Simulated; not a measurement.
System: BC₃ (model structure, Cmcm, No. 63, 16 atoms in the cell). Method: HSE06 (PAW).

Settings: plane-wave cutoff 460 eV, 6×6×4 k mesh (along the axes of the cell as run), Fermi–Dirac smearing 0.05 eV, scalar-relativistic PAW data made under PBE.

Cell (relaxed with PBE-D3(BJ)):

```cif
data_C12B4
_chemical_formula_sum 'B4 C12'
_space_group_name_H-M_alt 'P 1'
_space_group_IT_number 1
_cell_length_a 5.15985
_cell_length_b 5.15985
_cell_length_c 6.57337
_cell_angle_alpha 90.000
_cell_angle_beta 90.000
_cell_angle_gamma 120.006
loop_
_space_group_symop_operation_xyz
  'x, y, z'
loop_
_atom_site_label
_atom_site_type_symbol
_atom_site_fract_x
_atom_site_fract_y
_atom_site_fract_z
_atom_site_occupancy
B1 B 0.92546 0.07454 0.75000 1
C1 C 0.75091 0.24909 0.75000 1
B2 B 0.74110 0.25890 0.25000 1
C2 C 0.09048 0.43333 0.25000 1
C3 C 0.43333 0.09048 0.75000 1
C4 C 0.27467 0.24921 0.75000 1
C5 C 0.24921 0.27467 0.25000 1
C6 C 0.56676 0.43324 0.25000 1
C7 C 0.43324 0.56676 0.75000 1
B3 B 0.25890 0.74110 0.75000 1
C8 C 0.24909 0.75091 0.25000 1
C9 C 0.56667 0.90952 0.25000 1
C10 C 0.90952 0.56667 0.75000 1
C11 C 0.75079 0.72533 0.75000 1
C12 C 0.72533 0.75079 0.25000 1
B4 B 0.07454 0.92546 0.25000 1
```

Task: Predict the band gap and Γ–Γ gap.

Result: 
* **band gap**: 0.27 eV (on the SCF k mesh) (direct)
* **Γ–Γ gap**: 2.79 eV

Note: PBE has no gap here, and a hybrid on a coarse mesh can open a false one; the relaxation could raise the start's symmetry but not lower it, so the cell can be a saddle point; cell and atoms aren't relaxed at this level (largest force component 0.46 eV/Å, pressure -1.8 GPa); the cell has widely spaced layers, whose spacing comes from the PBE-D3(BJ) relaxation.

A model structure was made by putting elements into a prototype or built by hand; it is no filed structure, need not be a known phase, and can be a saddle point held by its symmetry.
